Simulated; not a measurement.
Structures of equal composition on the (111)B surface of zinc-blende InP (P plane on top): 2x2 In adatom at H3; 2x2 In adatom at T1; 2x2 In adatom at T4. The slabs share one bottom face, and each structure is named by its start. These are constructed structures in small cells; real faces may alloy, dewet or reconstruct in larger ones, and not all known structures of the face are among them. Slabs of about 14 Å with all that they carry, Fermi-Dirac smearing of 0.025 eV. Bottom of the slabs: H caps. Relaxed from the named starts with such symmetry as they have, on meshes of like density; energies extrapolated to zero smearing; no spin-orbit coupling, no U. Spin-polarised runs, if any, are marked in brackets, and their order is one that fits the cell; the others ran without spin. Where a second, spin-polarised start was run, the lower counts.

Host crystal: zinc-blende InP, with a band gap (PBE, scalar-relativistic without spin-orbit coupling).

The numbers are results of PBE (plane waves to 420 eV, PAW), not measurements.

Task: Put the candidates in order of energy per 1x1 cell, lowest first, for PBE.

Result: 2x2 In adatom at H3 (0.000 eV, a narrow gap of 0.16 eV by band count), 2x2 In adatom at T4 (0.058 eV (3 In–P bonds formed), gap 0.25 eV on the mesh), 2x2 In adatom at T1 (0.307 eV [spin, 1.6 μB a cell], no gap over 0.04 eV on the mesh)
